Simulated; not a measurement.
Results of G0W0@PBE0 (plane waves, hard PAW, contour deformation) for antifluorite Rb2S.

The same calculation (at the measured cell, 37.305 Å³/atom) with different numerical settings; throughout: k mesh 2×2×2:

```csv
run,response cutoff (eV),empty bands,quasiparticle gap on the mesh (eV),quasiparticle gap at Γ (eV),rough time
1,100,467,4.272,4.751,5 core-min
2,150,858,4.364,4.827,10 core-min
3,200,1320,4.406,4.861,30 core-min
4,250,1845,4.427,4.878,60 core-min
5,300,2426,(withheld),(withheld),90 core-min
```

### Question
What belongs in the gaps?

### Answer

- 5, quasiparticle gap on the mesh (eV): 4.440
- 5, quasiparticle gap at Γ (eV): 4.889

In the column quasiparticle gap on the mesh (eV) the first row differs from the last by -0.168 and the next to last by -0.013.

The last row is no converged limit: other settings stay fixed.

Spin–orbit coupling is not included.

Note: GW on a hybrid start was not checked against another program.
